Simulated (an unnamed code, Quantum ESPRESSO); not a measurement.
An unnamed-code input for a self-consistent single point of AlGaN₂ (P3m1, 4 atoms in the cell) (DFT, LDA (PW92), plane waves, PAW files made with PBE):

Unnamed-code input:
```yaml
# AlGaN2
crystal:
  lattice:
    - [3.095270, 0.000000, 0.000000]
    - [-1.547635, 2.680582, 0.000000]
    - [0.000000, 0.000000, 5.015849]
  atoms:
    - { symbol: Al, position: [0.000000, 0.000000, 0.999260] }
    - { symbol: Ga, position: [0.666667, 0.333333, 0.497170] }
    - { symbol: N, position: [0.666667, 0.333333, 0.111800] }
    - { symbol: N, position: [0.000000, 0.000000, 0.628160] }
kpoints:
  mp_grid: { grid: [8, 8, 5] }
hamiltonian:
  xc: lda
  pseudopotentials: { paw: { folder: ./paw }, kind: paw }
scf:
  occupations: { method: fixed }
output:
  forces: true
  eigenvalues: true
  stress: true
```

Task: Give the Quantum ESPRESSO input for the same structure, mesh, smearing and functional.

Result: One input that does it (others would too):

```fortran
&control
  calculation = 'scf',
  prefix = 'algan2',
  outdir = './tmp/',
  pseudo_dir = './',
  tprnfor = .true.,
  tstress = .true.,
/
&system
  ibrav = 4,
  celldm(1) = 5.8492120891,
  celldm(3) = 1.620488494537,
  nat = 4,
  ntyp = 3,
  ecutwfc = 50,
  ecutrho = 250,
  occupations = 'fixed',
  nbnd = 24,
/
&electrons
  conv_thr = 1e-10,
  mixing_beta = 0.4,
/
ATOMIC_SPECIES
Al    26.9815  al_lda_v1.uspp.F.UPF
Ga    69.7230  ga_lda_v1.4.uspp.F.UPF
N     14.0070  n_lda_v1.2.uspp.F.UPF
ATOMIC_POSITIONS angstrom
Al    0.0000000000    0.0000000000    5.0121372717
Ga    1.5476348696    0.8935274086    2.4937296473
N     1.5476348696    0.8935274086    0.5607719182
N     0.0000000000    0.0000000000    3.1507557078
K_POINTS automatic
8 8 5  0 0 0
```

Basis, cutoffs, solver keys and any potentials are the target program's own. This input uses DFT, LDA (PZ), plane waves, GBRV 1.5 ultrasoft (LDA) pseudopotentials. LDA parametrisations can differ slightly between programs.

The starting cell comes from a database of computed structures (which also holds hypothetical and non-ambient phases and stackings), without a prior relaxation at this level. Its lattice was rescaled by a random factor within 2.5 % of one.
